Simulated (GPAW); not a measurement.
Input and output of a self-consistent single point for BaNi₂P₄ (I4/mmm, 7 atoms in the cell) (GPAW).

Computed with LDA (Perdew-Wang 92), GPAW PAW datasets LDA (gpaw-data 1.0.1) (plane waves; GPAW 25.7.0).

The change in words: lattice scaled by 0.98. Reference geometry:
```
Ba(NiP2)2
1.0
   -3.26569     3.26569     2.88243
    3.26569    -3.26569     2.88243
    3.26569     3.26569    -2.88243
Ba Ni P
1 2 4
Direct
  0.00000   0.00000   0.00000
  0.25000   0.75000   0.50000
  0.75000   0.25000   0.50000
  0.74285   0.50000   0.24285
  0.25715   0.50000   0.75715
  0.50000   0.25715   0.75715
  0.50000   0.74285   0.24285
```

Reference input (self-consistent single point, DFT LDA (Perdew-Wang 92), plane waves, GPAW PAW datasets LDA (gpaw-data 1.0.1)): mode = pw; ecut = 800 eV; xc = LDA; kpts = 7 7 7; mesh shift (steps) = 0 0 0; occupations.name = fermi-dirac; occupations.width = 0.136 eV; nbands = -11; convergence.forces = 0.001 eV/Å; symmetry.symmorphic = false; symmetry.tolerance = 0.0005; maxiter = 100. This run's input differs from it in these lines:

```diff
@@ -5,5 +5,5 @@
 atoms = Atoms(['Ba', 'Ni', 'Ni', 'P', 'P', 'P', 'P'],
-              cell=[[-3.265690, 3.265690, 2.882425],
-                    [3.265690, -3.265690, 2.882425],
-                    [3.265690, 3.265690, -2.882425]],
+              cell=[[-3.200376, 3.200376, 2.824776],
+                    [3.200376, -3.200376, 2.824776],
+                    [3.200376, 3.200376, -2.824776]],
               scaled_positions=[[0.000000, 0.000000, 0.000000],
```

The program printed (abridged):

```
     iter     time        total  log10-change:
                         energy   eigst   dens  force
iter:   1 --:--:--   -49.913099
iter:   2 --:--:--   -49.197707   -0.23  -1.24
iter:   3 --:--:--   -48.695502   -0.77  -1.29
iter:   4 --:--:--   -48.463937   -1.77  -1.39
iter:   5 --:--:--   -48.459485   -2.17  -1.59
iter:   6 --:--:--   -48.478081c  -3.33  -1.95
iter:   7 --:--:--   -48.464170c  -2.93  -1.91
iter:   8 --:--:--   -48.441418   -3.45  -2.13
iter:   9 --:--:--   -48.437984c  -3.51  -2.35
iter:  10 --:--:--   -48.433542c  -3.47  -2.35
iter:  11 --:--:--   -48.433052c  -4.58  -2.81
iter:  12 --:--:--   -48.432937c  -5.45  -3.18
iter:  13 --:--:--   -48.432836c  -5.30  -3.26
iter:  14 --:--:--   -48.432781c  -5.49  -3.45
iter:  15 --:--:--   -48.432763c  -6.29  -3.48
iter:  16 --:--:--   -48.432748c  -6.25  -3.56
iter:  17 --:--:--   -48.432750c  -6.84  -3.73
iter:  18 --:--:--   -48.432771c  -6.17  -3.81
iter:  19 --:--:--   -48.432777c  -6.88  -4.07c
iter:  20 --:--:--   -48.432778c  -7.22  -4.24c
iter:  21 --:--:--   -48.432773c  -7.98c -4.49c
iter:  22 --:--:--   -48.432771c  -8.20c -4.65c -3.00c
Converged after 22 iterations.

Dipole moment: (-0.000000, 0.000000, 0.000000) |e|*Ang

Energy contributions relative to reference atoms: (reference = -340799.388522)

Kinetic:        +53.886458
Potential:      -39.647179
External:        +0.000000
XC:             -62.481051
Entropy (-ST):   -0.149633
Local:           -0.116183
SIC:             +0.000000
--------------------------
Free energy:    -48.507587
Extrapolated:   -48.432771

Showing only first 2 kpts
 Kpt  Band  Eigenvalues  Occupancy
  0    29      7.38996    1.99999
  0    30      8.04943    1.99856
  0    31      8.24481    1.99397
  0    32     10.83319    0.00000

  1    29      7.61766    1.99994
  1    30      8.09868    1.99794
  1    31      8.39089    1.98244
  1    32     10.99263    0.00000

Fermi level: 9.03372

No gap
   [... lines left out ...]
  1 Ni    0.00000    0.00000    0.00000
  2 Ni    0.00000    0.00000    0.00000
  3 P    -0.00000    0.25463    0.00000
  4 P    -0.00000   -0.25463   -0.00000
  5 P    -0.25463   -0.00000   -0.00000
  6 P     0.25463   -0.00000    0.00000

Stress tensor:
    -0.019766     0.000000     0.000000
     0.000000    -0.019766     0.000000
     0.000000     0.000000    -0.011517
Stress (GPa, Voigt): [-3.1669 -3.1669 -1.8452  0.      0.      0.    ]
```

The run converged in 22 iterations. GPAW prints stress with tension positive. Against the reference run the free energy drops by 5.9 meV/atom, the pressure goes from -4.20 to 2.73 GPa and the largest force hardly changes (0.260 to 0.255 eV/Å).

The starting cell comes from a database of computed structures (which also holds hypothetical and non-ambient phases and stackings), without a prior relaxation at this level. For this run, on top of that: lattice scaled by 0.98. Spin polarisation is off, so a magnetic state, if there is one, cannot be reached.

Cost on one core of a shared machine: roughly 9 min.
